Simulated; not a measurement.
Cost and result by functional for the adsorption energy of O on the 1x1 (001) surface of tetragonal WSi2 (cut with top plane Si), one in a 2x2 cell, started at the site 'bridge Si-Si (span 3.2 Å)', in the program (plane waves, PAW). Single points on the PBE structure, on one kind of machine; costs are rough ratios of the slab run's core time (references not counted) to the cheapest single point. r2SCAN's cost holds its higher cutoff (500 against 420 eV). The yardstick is r2SCAN, the highest level run here, not a measurement.

Slab: 25 atoms, 6.4 Å thick at the start under the adsorbate (thin: gaps and levels are the slab's own); k 5x5x1, smearing 0.1 eV, dipole-corrected; 12 atoms held, the rest relaxed; held to the start's symmetry, so lower structures may exist; no spin, no spin-orbit, no U, no dispersion correction. At the end it is bonded to 2 Si. In PBE it is, or lies within 0.03 eV of, the lowest of the starts that converged. These notes are the PBE run's. Adsorption energies are against ½ O2(g). A negative adsorption energy means that the adsorbate is more stable on the surface than in its reference.

```
functional                     relative cost  adsorption energy (eV)  less r2SCAN (eV)
-----------------------------  -------------  ----------------------  ----------------
RPBE                                       1                   -2.58              0.22
r2SCAN                                     2                   -2.80              0.00
PBE (the relaxed run's value)              –                   -2.75              0.04
```

Of the other levels, PBE lies closest to r2SCAN (0.04 eV) and RPBE furthest (0.22 eV). Differences are of unrounded values. Closeness to the yardstick is no proof of accuracy.

The program is a first-principles code.
